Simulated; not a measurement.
Starting structure for H on the 1x1 (111) surface of fcc Al, one in a 1x1 cell, started at the site 'bridge Al-Al (span 2.9 Å)'.

```
CELL_PARAMETERS angstrom
      2.85810     0.00000     0.00000
     -1.42905     2.47518     0.00000
      0.00000     0.00000    26.50000
ATOMIC_POSITIONS crystal
  Al 0.33333 0.66667 0.36842
  Al 0.66667 0.33333 0.45674
  Al 0.00000 0.00000 0.54326
  Al 0.33333 0.66667 0.63158
  H  0.33333 0.16667 0.66102
```

Method: PBE (plane waves to 420 eV, PAW).

Set-up: 5 atoms, 7.0 Å thick at the start under the adsorbate (thin: gaps and levels are the slab's own); mesh 12x12x1; 0.1 eV smearing; dipole correction on; 2 atoms held, the rest relaxed; symmetry of the start imposed; no spin, no spin-orbit, no U, no dispersion correction. Held atoms (counted from 1): 1, 2.

Q: Which atoms move most when this structure relaxes, how far, and what energy is gained?

A: the energy falls by 0.35 eV. At the end it is bonded to 3 Al. In PBE it is, or lies within 0.03 eV of, the lowest of the starts that converged. Moves over a fifth of the largest (Å, atoms counted from 1):

```tsv
atom	Δx	Δy	Δz
H5	0.70	0.40	0.24
```

Path of the relaxation:

```tsv
step	E − E_final (eV)	largest force component (eV/Å)
1	0.346	1.791
2	0.075	0.747
3	0.030	0.432
4	0.009	0.134
6	0.003	0.024
7	0.001	0.013
8	0.000	0.018
9	0.000	0.024
```
